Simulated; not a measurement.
Defect: interstitial H in beta Si3N4 with all lengths changed by -1 %, charge state +1. Method: PBE, PAW (plane waves to 420 eV).

Cell of 84 host sites held at the strained lattice (strain from the relaxed PBE one, atoms relaxed); a 2×2×2 k-point mesh shifted by half a step along c; Fermi-Dirac width 0.01 eV, spin-restricted; finite-size errors left in. Static, classical nuclei. The charge state is imposed; whether it is stable for some Fermi level was not computed. Sites that were not tried may lie lower.

The step: H moves alone to another site; the atom moves 2.04 Å along (-0.12, 0.18, 0.08) of the unit cell; the moving atom starts with neighbours N at 1.09, N at 1.61; 3 Si at 2.20 Å and ends with N at 1.03; Si at 2.15, 2 Si at 2.16 Å. On the band's own sampling the forward barrier is 1.76 eV. Harmonic modes of the moving H atom alone, all others held, come from finite differences of 0.015 Å. The saddle point's order was not checked.

Question: Give the atom's modes at both geometries.

Answer: start 39.1, 39.1, 67.6 THz; saddle point 45.3i, 34.8 and 48.8 THz.

Question: What attempt frequency and zero-point change of the barrier follow from these modes alone, and what classical rate at 300 K?

Answer: ν = (39.1 × 39.1 × 67.6) / (34.8 × 48.8) ≈ 61 THz. The zero-point energy changes the barrier by h/2 × (83.7 − 145.8) THz = -0.129 eV. The classical rate is ν exp(−1.76/0.0259) ≈ 2e-16 s⁻¹. One atom's modes give a rough prefactor, not that of the whole cell.
